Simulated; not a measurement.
# ZnCu, pressure series

The reference is ZnCu in the CsCl type structure (space group Pm-3m, No. 221; a = 2.964 Å).

Cell and atoms are relaxed at each pressure.

Level of theory: PBE, no spin-orbit coupling.

Notes on the quantities. enthalpy: H = E + PV relative to the base's energy.

| change | enthalpy | density | shortest interatomic distance |
|---|---|---|---|
| base | – | 8.22 g/cm³ | 2.567 Å |
| pressure −2 GPa | -0.16 eV/atom | 8.08 g/cm³ | 2.582 Å |
| pressure −1 GPa | -0.08 eV/atom | 8.15 g/cm³ | ___ |
| pressure 3 GPa | +0.24 eV/atom | ___ | 2.546 Å |
| pressure 7 GPa | +0.55 eV/atom | 8.68 g/cm³ | 2.521 Å |
| pressure 15 GPa | +1.15 eV/atom | ___ | 2.481 Å |
| pressure 30 GPa | +2.22 eV/atom | ___ | 2.425 Å |
| pressure 50 GPa | +3.54 eV/atom | 10.46 g/cm³ | 2.369 Å |
| pressure 75 GPa | +5.08 eV/atom | 11.17 g/cm³ | 2.318 Å |
| pressure 100 GPa | +6.54 eV/atom | 11.77 g/cm³ | 2.278 Å |

Problem. Fill in the withheld entries from the trend.

Solution. 
- pressure −1 GPa, shortest interatomic distance: 2.574 Å
- pressure 3 GPa, density: 8.43 g/cm³
- pressure 15 GPa, density: 9.10 g/cm³
- pressure 30 GPa, density: 9.76 g/cm³

Load acts through the strain it causes; cell and atoms are relaxed under it. Stability against distortions was not tested. No other phases were tried under pressure. The final runs are not spin-polarised.
